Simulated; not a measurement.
Consider a 16-atom cell of (Al,In)As started in the zinc blende structure, site fractions Al 0.625, In 0.375, short-range order -0.07 among the nearest mixed sites of the first mixed sublattice (0 is random, a negative value favours unlike neighbours), space group P1 at the start and R3 at the end, an ordered arrangement since the small cell repeats. Its start:

```xyz
16
Lattice="-0.0030 5.9015 5.9021 5.9014 -0.0026 5.9016 5.9029 5.9025 -0.0040" Properties=species:S:1:pos:R:3 pbc="T T T"
Al     0.0115     0.0303    -0.0197
In     2.9238     2.9659     0.0388
Al     2.9699     0.0210     2.9522
Al     5.8651     2.9104     2.9723
Al     0.0282     2.9901     2.9255
In     2.9218     5.8836     2.9512
Al     2.9823     2.9490     5.8747
In     5.9111     5.8602     5.9246
As     1.3943     1.4006     1.5659
As     4.6001     4.4416     1.4750
As     4.4266     1.4673     4.4258
As     7.3799     4.4164     4.2477
As     1.3976     4.3482     4.5134
As     4.5155     7.4704     4.3504
As     4.3422     4.3446     7.4612
As     7.3814     7.5452     7.3635
```

The mixing enthalpy is taken against the end members in the zinc blende type, relaxed in the same cell and mesh.

Values marked by level come from PBE (plane waves to 420 eV, PAW); PBE with spin-orbit coupling (plane waves to 420 eV, PAW). Geometries and values that name no level are of the first. Values not marked SOC have no spin–orbit coupling; PBE gaps are too small against experiment. Its k-point mesh 4×4×4, Fermi–Dirac width 0.01 eV.

| end member | weight | volume per atom (Å³) | PBE gap (eV) |
|---|---|---|---|
| AlAs | 0.625 | 23.52 | 1.51 |
| InAs | 0.375 | 29.65 | 0.00 |

### Question
Predict the alloy's volume, bond lengths, mixing enthalpy and gap.

### Answer
| Property | Result |
|---|---|
| volume per atom | 25.59 Å³ |
| Al–As bonds (within 1.22 times the sum of covalent radii) | 2.509 Å on average, from 2.445 to 2.553 (20) |
| As–In bonds (within 1.22 times the sum of covalent radii) | 2.629 Å on average, from 2.605 to 2.653 (12) |
| mixing enthalpy per site of the mixed sublattice | 47 meV |
| PBE gap over the mesh and listed points off it | 0.71 eV |
| PBE+SOC gap over the mesh and listed points off it | 0.61 eV |
